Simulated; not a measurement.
The parent structure is PbS (space group Cmcm, No. 63; a = 4.129 Å, b = 11.736 Å, c = 4.260 Å; a cell from a computed database, its experimental status unchecked). Axes: x, y, z lie along a, b, c of the conventional cell.

All numbers come from r2SCAN+rVV10 (plane waves to 500 eV, PAW, without spin-orbit coupling), earlier PAW set.

Base values:

The gap character comes out as indirect, k = (0.444, -0.444, 3/8) in the run's primitive reciprocal basis → k = (-0.473, 0.527, 0), close to Y, and the shortest interatomic distance is 5.070 bohr.

Perturbation: uniaxial strain ε_xx = −5.13 %, all other strain components held at zero, atoms relaxed at fixed cell.

How does this affect the gap character, energy relative to the base and shortest interatomic distance?

The gap character becomes indirect, k = (0.444, -0.444, 3/8) in the run's primitive reciprocal basis → k = (0.444, 0.444, 0) in the run's primitive reciprocal basis (base: indirect, k = (0.444, -0.444, 3/8) in the run's primitive reciprocal basis → k = (-0.473, 0.527, 0)). Up to a reciprocal lattice vector and symmetry, both conduction-band minima lie on the same line close to Y, so this is a small shift within one valley, comparable to the k-point spacing, and not a change of valley. The energy grows by 22 meV/atom; the shortest interatomic distance goes up by 0.0341 bohr, from 5.070 bohr to 5.105 bohr.

Spin-orbit coupling, missing from the scalar runs, can matter with Pb. Whether these cells are dynamically stable was not tested. This is not the structure that PbS has at room temperature and ambient pressure.

The program is a quantum-chemistry and plane-wave code.
